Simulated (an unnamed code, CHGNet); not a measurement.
Lattice parameter c of LiNbO₃ (R-3c, No. 167; start COD 2101178; high-temperature phase) at several levels of theory

No measured value is used here.

```csv
level (code),value (Å)
CHGNet-r²SCAN (CHGNet),(withheld)
LDA (unnamed code),13.556
PBEsol (unnamed code),13.648
r²SCAN (unnamed code),13.689
r²SCAN+rVV10 (unnamed code),13.652
```

### Question
What belongs in the gaps?

### Answer

- CHGNet-r²SCAN (CHGNet), value (Å): 13.819

CHGNet-r²SCAN, LDA, PBEsol, r²SCAN, r²SCAN+rVV10: the relaxation could not lower the start's symmetry, so the cell can be a saddle point above a distorted one. Cutoffs differ between the levels. The unnamed code's density-functional and Hartree–Fock values are scalar-relativistic unless marked +SOC, with PAW data made under PBE.

Machine-learned potentials (CHGNet-r²SCAN) are trained on DFT data, which may include these solids.

The unnamed code is a first-principles code.
